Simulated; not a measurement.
# SiF4 (I-43m, No. 217): smallest direct gap on the k points sampled by level of theory

No measured value is used here.

| level (code) | value (eV) |
|---|---|
| LDA | 8.27 |
| PBE | 8.51 |
| r²SCAN | 9.46 |
| B3LYP (VWN-RPA form) | 10.98 |
| G0W0@PBEsol | 14.24 ± 0.02 |

Computed values are for a static lattice.  A ± on a computed value is a rough bar: the spread of its extrapolation, a floor set from checks against published values, or a statistical error. G0W0@PBEsol: a quasiparticle level at a band edge is in doubt. Values are at the measured cell. Cutoffs and k meshes differ between the levels. The program's density-functional and Hartree–Fock values are scalar-relativistic unless marked +SOC, with PAW data made under PBE.

The program is a first-principles code.
